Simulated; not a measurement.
A bare NiAl wire along [100], square section, 5 atoms a period (one Ni on the axis and four Al around it, so Al4Ni rather than the bulk's 1:1), stretched and compressed along its axis from its relaxed period of 2.527 Å, atoms relaxed at each length.

Level of theory: PBE (plane waves to 420 eV, PAW). Mesh 1×1×22. No spin polarisation, so a magnetic state wasn't tested. Periodic along z alone, with about 11 Å of vacuum beside it. An idealised model, cut from the bulk lattice. Symmetry and one short period hold its shape; lower forms weren't sought. Buckling under compression is shut out by symmetry and the short period. Energies are free energies at a Fermi–Dirac width of 0.05 eV, from the unstrained cell.

```csv
strain (%),energy (meV a period),axial force (nN)
-3.0,?,?
-1.5,?,?
0.0,0,+0.01
+1.5,+18,+1.50
+3.0,+68,+2.69
+6.0,+241,+4.55
```

What belongs in the gaps?


- -3.0, energy (meV a period): +84
- -3.0, axial force (nN): -3.73
- -1.5, energy (meV a period): +20
- -1.5, axial force (nN): -1.74
